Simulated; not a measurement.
Start of a relaxation of (HgSe)4/(HgTe)5 zinc blende (111) superlattice on HgSe:

```yaml
crystal:
  lattice:
    - [4.42679, 0.00000, 0.00000]
    - [-2.21340, 3.83371, 0.00000]
    - [0.00000, 0.00000, 34.38610]
  atoms:
    - { symbol: Hg, position: [0.00000, 0.00000, 0.00000] }
    - { symbol: Se, position: [0.00000, 0.00000, 0.07883] }
    - { symbol: Hg, position: [0.33333, 0.66667, 0.10510] }
    - { symbol: Se, position: [0.33333, 0.66667, 0.18393] }
    - { symbol: Hg, position: [0.66667, 0.33333, 0.21021] }
    - { symbol: Se, position: [0.66667, 0.33333, 0.28904] }
    - { symbol: Hg, position: [0.00000, 0.00000, 0.31531] }
    - { symbol: Se, position: [0.00000, 0.00000, 0.39414] }
    - { symbol: Hg, position: [0.33333, 0.66667, 0.42042] }
    - { symbol: Te, position: [0.33333, 0.66667, 0.50736] }
    - { symbol: Hg, position: [0.66667, 0.33333, 0.53633] }
    - { symbol: Te, position: [0.66667, 0.33333, 0.62327] }
    - { symbol: Hg, position: [0.00000, 0.00000, 0.65225] }
    - { symbol: Te, position: [0.00000, 0.00000, 0.73919] }
    - { symbol: Hg, position: [0.33333, 0.66667, 0.76817] }
    - { symbol: Te, position: [0.33333, 0.66667, 0.85510] }
    - { symbol: Hg, position: [0.66667, 0.33333, 0.88408] }
    - { symbol: Te, position: [0.66667, 0.33333, 0.97102] }
```

Computed with PBE (plane waves to 420 eV, PAW). No spin–orbit coupling. Its k-point mesh 9×9×1, Fermi–Dirac width 0.01 eV.

Held fixed: cell quantities a, b, angles; free forces relaxed under 0.02 eV/Å.

Problem. What does it relax into, and how much energy is released?

Solution. The energy falls by 0.293 eV, and the end has space group P3m1, which the start had and the run cannot lower.

```yaml
crystal:
  lattice:
    - [4.42679, 0.00000, 0.00000]
    - [-2.21340, 3.83371, 0.00000]
    - [0.00000, 0.00000, 34.55635]
  atoms:
    - { symbol: Hg, position: [0.00000, 0.00000, 0.00265] }
    - { symbol: Se, position: [0.00000, 0.00000, 0.08000] }
    - { symbol: Hg, position: [0.33333, 0.66667, 0.10662] }
    - { symbol: Se, position: [0.33333, 0.66667, 0.18470] }
    - { symbol: Hg, position: [0.66667, 0.33333, 0.21114] }
    - { symbol: Se, position: [0.66667, 0.33333, 0.28937] }
    - { symbol: Hg, position: [0.00000, 0.00000, 0.31566] }
    - { symbol: Se, position: [0.00000, 0.00000, 0.39396] }
    - { symbol: Hg, position: [0.33333, 0.66667, 0.42070] }
    - { symbol: Te, position: [0.33333, 0.66667, 0.50352] }
    - { symbol: Hg, position: [0.66667, 0.33333, 0.53777] }
    - { symbol: Te, position: [0.66667, 0.33333, 0.61967] }
    - { symbol: Hg, position: [0.00000, 0.00000, 0.65412] }
    - { symbol: Te, position: [0.00000, 0.00000, 0.73593] }
    - { symbol: Hg, position: [0.33333, 0.66667, 0.77048] }
    - { symbol: Te, position: [0.33333, 0.66667, 0.85221] }
    - { symbol: Hg, position: [0.66667, 0.33333, 0.88680] }
    - { symbol: Te, position: [0.66667, 0.33333, 0.96846] }
```
